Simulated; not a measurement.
**Response to strain in CdGa2Se4**

Take CdGa2Se4 (space group I-4, No. 82; a = 5.726 Å, c = 10.781 Å) as the base. Axes: x, y, z lie along a, b, c of the conventional cell.

Strains are applied to the cell and any free atomic positions relax.

Method: PBEsol, PAW, cutoff 420 eV, no spin-orbit coupling.

Notes on the quantities. energy relative to the base: free energy F.

```csv
uniaxial strain ε_zz (%),energy relative to the base (meV/atom)
0,0.0
0.75,0.2
1.5,0.9
2.25,?
3,3.7
```

Problem. Fit ΔE = Aε² + Bε³ (ε in %) to the rows shown and predict the withheld row.

Solution. Least squares on the printed values gives A = 0.382 and B = 0.0096 meV/atom (largest residual 0.0 meV/atom); this predicts 2.0 meV/atom, and the run gives 2.1 meV/atom, in agreement.

Stability against distortions was not tested.
